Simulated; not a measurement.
MgCO3 (R-3c, No. 167) was calculated with PBE (plane waves, PAW).

Settings: plane-wave cutoff 520 eV, scalar-relativistic PAW data made under PBE.

Computed at the level's own relaxed cell.

Task: Predict the volume per atom, equilibrium lattice constant a and lattice parameter c.

Result: 
volume per atom: 9.66 Å³/atom
equilibrium lattice constant a: 4.687 Å
lattice parameter c: 15.228 Å

Note: the bulk modulus comes from volumes at which shape and atoms were relaxed.

Static lattice: no zero-point or thermal effects.

Computing time: about 15 core-minutes (a rough figure).
